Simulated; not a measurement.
SiF4 (I-43m, No. 217, 5 atoms in the cell) was calculated with rVV10 (PAW).

Input file:

Input:
```yaml
crystal:
  lattice:
    - [-2.6339776312, 2.6339776312, 2.6339776312]
    - [2.6339776312, -2.6339776312, 2.6339776312]
    - [2.6339776312, 2.6339776312, -2.6339776312]
  atoms:
    - { symbol: Si, position: [0.0, 0.0, 0.0] }
    - { symbol: F, position: [0.6582277215, 0.6582277215, 0.6582277215] }
    - { symbol: F, position: [0.0, 0.0, 0.3417722785] }
    - { symbol: F, position: [0.0, 0.3417722785, 0.0] }
    - { symbol: F, position: [0.3417722785, 0.0, 0.0] }
basis:
  ecutwfc: 520
  ecutrho_ratio: 4
  xc_grid: 2
kpoints:
  mp_grid: { grid: [10, 10, 10] }
hamiltonian:
  xc: { exchange: rpw86, correlation: pbe }
  dispersion: rvv10
  pseudopotentials: { kind: paw }
scf:
  occupations: { method: fermi_dirac, width: 0.01 }
output:
  forces: true
  stress: true
  eigenvalues: true
relax:
  f_tol: 0.004
  escape_saddle: false
  max_steps: 80
```

From the output:

```
WARN output.stress: scf.convergence.dr2_threshold = 1.6e-8 eV (the default of a walk held to its f_tol) is looser than the 5e-10 eV advised for a printed …
Relaxation: its limit of steps is 80 (relax.max_steps)
Crystal: 5 atoms, lattice volume = 73.096 Å³
Basis set: ecut = 520 eV, 1961 PW (Γ), exchange–correlation on 72×72×72 points (8 copies of the dense FFT grid, shifted against one another)
Bands: 21, of which v1, the nominal top of the filled ones, is band 16 counted from 1 (15 counted from 0)
Symmetry: 24 space group operations
Space group: I-43m (ITA 217), of the structure as read, at distance tolerance 4.2e-5 Å
k-points: 47 of 1000 (time reversal used)
Functional: x = rpw86, c = pbe(β = 0.06672455060314922) + rvv10(b = 6.3, C = 0.0093)
SCF iter   1: F=—  HF=-3908.379992 eV  |F-HF|=—  |Δ(HF+E_count)|=         —  Δρ=8.18e-3  dr2=1.87e-2
SCF iter   2: F=—  HF=-3908.378555 eV  |F-HF|=—  |Δ(HF+E_count)|=   1.44e-3  Δρ=2.77e-3  dr2=4.18e-3
  ...
SCF 1 converged in 6 iterations: F = -3908.377927 eV  dr2 = 1.00e-8
Crystal: 5 atoms, lattice volume = 73.096 Å³
Initial density: handed on by an earlier stage of this run
SCF 2 converged in 5 iterations: F = -3908.400358 eV  dr2 = 1.03e-7
Crystal: 5 atoms, lattice volume = 73.096 Å³
SCF 3 converged in 5 iterations: F = -3908.412358 eV  dr2 = 2.79e-7
Crystal: 5 atoms, lattice volume = 73.096 Å³
SCF 4 converged in 3 iterations: F = -3908.412358 eV  dr2 = 1.49e-8
relax step   4: F+E_penalty+E_count = -3908.41235815 eV  Δ(F+E_penalty+E_count) = -7.138e-8 eV  max|allowed force component| = 1.241e-2 eV/Å  Δτ_max = 0.0000 Å  (3 SCF iters, accepted)
Crystal: 5 atoms, lattice volume = 73.096 Å³
SCF iter   3: F=—  HF=-3908.412382 eV  |F-HF|=—  |Δ(HF+E_count)|=   1.17e-7  Δρ=2.61e-5  dr2=1.00e-7
SCF iter   4: F=-3908.412382 eV  HF=-3908.412382 eV  |F-HF|=3.23e-9  |Δ(HF+E_count)|=   1.39e-8  Δρ=1.05e-5  dr2=1.39e-8
SCF 5 converged in 4 iterations: F = -3908.412382 eV  dr2 = 1.39e-8
relax step   5: F+E_penalty+E_count = -3908.41238238 eV  Δ(F+E_penalty+E_count) = -2.423e-5 eV  max|allowed force component| = 2.025e-4 eV/Å  Δτ_max = 0.0006 Å  (4 SCF iters, accepted)
SCF converged after 4 iterations
Free energy (F): -3908.412382 eV
Internal energy: -3908.412382 eV  (E = F + TS)
E sigma→0 (E₀):  -3908.412382 eV
Fermi energy:    1.276413 eV
--- Forces (eV/Å), atoms counted from 1 ---
  atom   1  Si    -0.00000000    -0.00000000    -0.00000000
  atom   2  F     -0.00020248    -0.00020248    -0.00020248
  atom   3  F      0.00020248     0.00020248    -0.00020248
  atom   4  F      0.00020248    -0.00020248     0.00020248
  atom   5  F     -0.00020248     0.00020248     0.00020248
--- Stress (GPa, compression-positive) ---
        0.491761       0.000000       0.000000
        0.000000       0.491761      -0.000000
        0.000000       0.000000       0.491761
  P = ⅓ Tr σ = 0.4918 GPa (4.918 kbar)
```

The cell is one volume of an energy–volume scan, off the minimum.

The PAW data were made under PBE.

Note: the relaxation could not lower the start's symmetry, so the cell can be a saddle point above a distorted one.
